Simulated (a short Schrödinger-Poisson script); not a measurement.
MOS inversion layer, ZrO2 on p-type GaAs

Structure: MOS inversion layer, ZrO2 on p-type GaAs, at 400 K.

| layer | material | thickness (nm) | Na (cm⁻³) |
|---|---|---|---|
| 1 | ZrO2 | 4 | - |
| 2 | GaAs | 240 | 4.3e18 |

The device is made up for the run: typed textbook-type constants, with dimensions and the other settings drawn at random. ZrO2: permittivity 25, conduction-band edge (eV) 1.47, gap (eV) 5.7, electron mass (mₑ) 0.3. GaAs: permittivity 12.9, conduction-band edge (eV) 0, gap (eV) 1.424, Nv at 300 K (cm⁻³) 9e18.

Channel valleys (confinement mass, in-plane density-of-states mass, number): Γ 0.067, 0.067, 1. At the gate the conduction-band edge of layer 1 lies 1.67 eV − eVg above the Fermi level of the channel; the field vanishes at the back. Gaps are held at their typed values at every temperature. Mesh 0.03 nm at interfaces.

From a short Schrödinger-Poisson script (our own, NumPy): 1D Poisson equation in equilibrium, electrons quantum, Hartree plus LDA exchange-correlation (BenDaniel-Duke, 12 states a valley, the channel's in-plane mass for all, wave functions ending at the dielectric), parabolic valleys, classical holes, full ionisation, no traps, pinning or gate leakage.

```tsv
Vg (V)	electrons (cm⁻²)	C (μF/cm²)	Γ E0 (meV)	Γ E1 (meV)
0.5	3.05e6	0.486	436.6	752.6
0.55	9.75e6	0.479	396.5	717.3
0.6	3.14e7	0.472	356.1	681.7
0.65	1.02e8	0.466	315.6	645.8
0.7	3.34e8	0.460	274.7	609.6
0.75	1.10e9	0.457	233.5	572.9
0.8	3.67e9	0.459	192.0	536.0
0.85	1.23e10	0.481	150.3	498.9
0.9	4.04e10	0.563	108.7	462.1
0.95	1.23e11	0.774	68.8	427.1
1	3.12e11	1.11	33.2	396.4
1.05	6.27e11	1.41	3.0	371.2
1.1	1.04e12	1.61	-22.7	350.2
1.15	1.51e12	1.73	-45.7	331.8
```

Gate voltages with under 1e6 electrons/cm² are left out.

Subbands count from the Fermi level.
